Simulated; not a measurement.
The reference is SnSe in the rock salt structure (space group Fm-3m, No. 225; a = 6.0609 Å; a model cell).

Method: plane-wave PAW DFT at the PBE level (unnamed code 420 eV), no SOC.

Before the change:

The lattice parameter a comes out as 606.1 pm. The band gap is zero.

One thing is altered: cell and atoms relaxed at a pressure of 0.7 GPa.

Question: Predict the new lattice parameter a.

Answer: The lattice parameter a drops by 2.8 pm (606.1 pm → 603.3 pm).

Question: What happens to the band gap?

Answer: The band gap is still zero.

Load acts through the strain it causes; cell and atoms are relaxed under it. No phonon test of stability was made. The base started in P3_121 and relaxed to Fm-3m at this level. All final runs are without spin polarisation. Gaps under 0.05 eV, about the width of the smearing, are given as zero. A zero or small gap of SnSe can be the functional's error rather than a property of the material.
